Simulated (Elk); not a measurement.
**Input and output of a self-consistent single point for Co3Mo (Amm2, 4 atoms in the cell) (Elk)**

Level of theory: Elk with LDA (PW92), all-electron FP-LAPW, Elk's shipped species files, default APW+lo basis.

This input was run:

```
tasks
  0

stype
  0

swidth
  0.00499791

maxscl
  100

avec
   15.5699259723    0.0000000000    0.0000000000
    0.0000000000    2.4877488540    4.2962923443
    0.0000000000   -2.4877488540    4.2962923443

sppath
  'species/'

atoms
  2
  'Co.in'
  3
  0.0000000000  0.6670400000  0.6670400000    0.0 0.0 0.0
  0.7640200000  0.3329800000  0.3329800000    0.0 0.0 0.0
  0.2359800000  0.3329800000  0.3329800000    0.0 0.0 0.0
  'Mo.in'
  1
  0.5000000000  0.6670000000  0.6670000000    0.0 0.0 0.0

ngridk
  4 12 12
```

The program printed (abridged):

```
│ Elk code version 10.2.4 │

All units are atomic (Hartree, Bohr, etc.)

│ Ground-state run starting from atomic densities │

Lattice vectors :
   15.56992597       0.000000000       0.000000000
   0.000000000       2.487748854       4.296292344
   0.000000000      -2.487748854       4.296292344

Unit cell volume      :    332.8257381
Brillouin zone volume :   0.7452855505

Muffin-tin inner radius fraction :   0.1000000000E-01

Nuclei treated as point charges

Species :    1 (Co)
 parameters loaded from : Co.in
 name : cobalt
 nuclear charge    :   -27.00000000
 electronic charge :    27.00000000
 atomic mass :    107428.6517
 muffin-tin radius :    2.305323638
 number of radial points in muffin-tin :    497
 atomic positions (lattice), magnetic fields (Cartesian) :
   1 :   0.50000000  0.00004000  0.00004000    0.00000000  0.00000000  0.00000000
   2 :   0.26402000  0.66598000  0.66598000    0.00000000  0.00000000  0.00000000
   3 :   0.73598000  0.66598000  0.66598000    0.00000000  0.00000000  0.00000000

Species :    2 (Mo)
 parameters loaded from : Mo.in
 name : molybdenum
 nuclear charge    :   -42.00000000
 electronic charge :    42.00000000
 atomic mass :    174887.9212
 muffin-tin radius :    2.457288373
 number of radial points in muffin-tin :    597
 atomic positions (lattice), magnetic fields (Cartesian) :
   1 :   0.00000000  0.00000000  0.00000000    0.00000000  0.00000000  0.00000000

Total number of atoms per unit cell :    4

Spin treatment :
 spin-unpolarised

Number of Bravais lattice symmetries :    8
Number of crystal symmetries         :    4
Crystal has no inversion symmetry
Complex Hermitian eigensolver will be used

k-point grid :      4    12    12
k-point offset :    0.000000000       0.000000000       0.000000000
k-point set is reduced with full crystal symmetry group
Total number of k-points :      234

Muffin-tin radius times maximum |G+k| :    7.000000000
 using average radius
   [... lines left out ...]
Maximum |G| for potential and density :    12.00000000
 potential will be trimmed for |G| > 2 gkmax
Constant for pseudocharge density :    7
Radial integration step length :    4

G-vector grid sizes :     60    20    20
Number of G-vectors :     9731

Maximum angular momentum used for
 APW functions                      :    8
 outer part of muffin-tin           :    6
 inner part of muffin-tin           :    1

Total nuclear charge    :   -123.0000000
Total core charge       :    64.00000000
Total valence charge    :    59.00000000
Total excess charge     :    0.000000000
Total electronic charge :    123.0000000

Effective Wigner radius, rₛ :   0.8644523535

Number of empty states         :   16
Total number of valence states :   46
Total number of core states    :   64

Total number of local-orbitals :   69

Exchange-correlation functional :      3     0     0
 Perdew-Wang/Ceperley-Alder, Phys. Rev. B 45, 13244 (1992)
 gradient requirement :    0
 local density approximation (LDA)

Smearing type :    0
 Gaussian
Smearing width :   0.4997910000E-02
Effective electronic temperature (K) :    1578.215154

Mixing type :    3
 Broyden mixing, J. Phys. A: Math. Gen. 17, L317 (1984)

Kohn-Sham potential initialised from atomic data
│ Self-consistent loop started │
│ Loop number : 1 │
 total energy                :     -8222.95400613
│ Loop number : 2 │
 total energy                :     -8221.66222844
RMS change in Kohn-Sham potential (target) :   0.6546593713     (  0.1000000000E-05)
Absolute change in total energy (target)   :    1.291777688     (  0.1000000000E-03)
│ Loop number : 3 │
 total energy                :     -8221.83615937
RMS change in Kohn-Sham potential (target) :   0.9665987757     (  0.1000000000E-05)
Absolute change in total energy (target)   :   0.1490134950     (  0.1000000000E-03)
│ Loop number : 4 │
 total energy                :     -8228.70084118
RMS change in Kohn-Sham potential (target) :   0.5528084028     (  0.1000000000E-05)
Absolute change in total energy (target)   :    6.827428440     (  0.1000000000E-03)
│ Loop number : 5 │
 total energy                :     -8223.96647576
RMS change in Kohn-Sham potential (target) :   0.4140335240     (  0.1000000000E-05)
Absolute change in total energy (target)   :    3.027508313     (  0.1000000000E-03)
   [... lines left out ...]
Absolute change in total energy (target)   :   0.6760796532E-03 (  0.1000000000E-03)
│ Loop number : 19 │
 total energy                :     -8218.82369080
RMS change in Kohn-Sham potential (target) :   0.1235304202E-04 (  0.1000000000E-05)
Absolute change in total energy (target)   :   0.3016562769E-03 (  0.1000000000E-03)
│ Loop number : 20 │
 total energy                :     -8218.82400257
RMS change in Kohn-Sham potential (target) :   0.5259980598E-05 (  0.1000000000E-05)
Absolute change in total energy (target)   :   0.2363533586E-03 (  0.1000000000E-03)
│ Loop number : 21 │
 total energy                :     -8218.82407129
RMS change in Kohn-Sham potential (target) :   0.1504342743E-05 (  0.1000000000E-05)
Absolute change in total energy (target)   :   0.1278143136E-03 (  0.1000000000E-03)
│ Loop number : 22 │
 total energy                :     -8218.82407350
RMS change in Kohn-Sham potential (target) :   0.7164798177E-06 (  0.1000000000E-05)
Absolute change in total energy (target)   :   0.3415898209E-04 (  0.1000000000E-03)
Convergence targets achieved

│ Loop number : 23 │

Energies :
 Fermi                       :     0.334151260319
 sum of eigenvalues          :     -4808.49398420
 electron kinetic            :      8425.47491310
 core electron kinetic       :      7922.10671198
 Coulomb                     :     -16352.7346283
 Coulomb potential           :     -12847.7895854
 nuclear-nuclear             :     -971.275995251
 electron-nuclear            :     -17915.1276807
 Hartree                     :      2533.66904765
 Madelung                    :     -9928.83983558
 xc potential                :     -386.179311948
 exchange                    :     -280.624755950
 correlation                 :     -10.9396115123
 total energy                :     -8218.82408262

Density of states at Fermi energy :    239.1112180
 (states/Hartree/unit cell)

Estimated indirect band gap :   0.1263102845E-03
 from k-point    151 to k-point     84
Estimated direct band gap   :   0.6651618030E-03
 at k-point     24

Charges :
 core                        :    64.00000000
 valence                     :    59.00000000
 interstitial                :    4.551970365
 muffin-tins (core leakage)
  species :    1 (Co)
   atom    1                 :    26.01263474     (  0.8047756738E-03)
   atom    2                 :    26.04739024     (  0.8082923967E-03)
   atom    3                 :    26.04739024     (  0.8082923967E-03)
  species :    2 (Mo)
   atom    1                 :    40.34061442     (  0.9764194147E-06)
 total in muffin-tins        :    118.4480296
 total calculated charge     :    122.9932236
 total charge                :    123.0000000
 error                       :   0.6776437448E-02

│ Self-consistent loop stopped │
```

The run converged in 23 iterations. The count includes the last loop, which Elk runs after its targets are met.

The starting cell comes from a database of computed structures (which also holds hypothetical and non-ambient phases and stackings), without a prior relaxation at this level. Spin polarisation is off. Values depend on the basis (sphere radii, cutoffs, local orbitals), which need not be converged. The log's line on a gap gives a spacing of levels on this mesh, which the program prints for metals too.

Cost on one core of a shared machine: roughly 4 min.
